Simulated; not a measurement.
A computed series for Bi2Se3: stacking variants

Start from Bi2Se3 in the Bi2Te3 type structure (space group R-3m, No. 166; a = 4.1444 Å, c = 28.4455 Å (hexagonal axes)).

Each stacking is fully relaxed; a/√3 is a third of the long diagonal of a hexagonal layer's cell, and shifts in brackets are in units of the in-plane vectors.

Calculations: PBE-D3(BJ), without spin-orbit coupling, earlier PAW set.

Notes on the quantities. energy relative to the base: σ→0; gap character: in this cell's own zone, which can be folded.

| change | band gap | energy relative to the base | gap character |
|---|---|---|---|
| base | 0.16 eV | 0 meV/atom | direct at Γ |
| two layers a cell, second shifted by a/√3 one way, start P-3m1 | 0.41 eV | +16 meV/atom | direct at Γ |
| one layer a cell, next layer not shifted, start P-3m1 | 0.35 eV | +11 meV/atom | direct at Γ |
| two layers a cell, second turned by 180° and not shifted, start P6_3/mmc | 0.59 eV | +34 meV/atom | indirect, Γ–M (29 % along) → Γ |
| one layer a cell, next layer shifted by a/√3 one way, start R-3m | 0.61 eV | +33 meV/atom | indirect, k = (1/3, 1/3, -0.444) in the run's primitive reciprocal basis → Γ |
| two layers a cell, second turned by 180° and shifted by a/√3 one way, start P6_3mc | 0.28 eV | +4 meV/atom | direct at Γ |

Spin-orbit coupling, left out here, is strong in Bi2Se3: in the base structure it inverts the band edges at Γ and makes the material a topological insulator, so these gaps aren't to be set against measured ones. No phonon test of stability was made. Labels are those of the standard path for the cell's own space group.
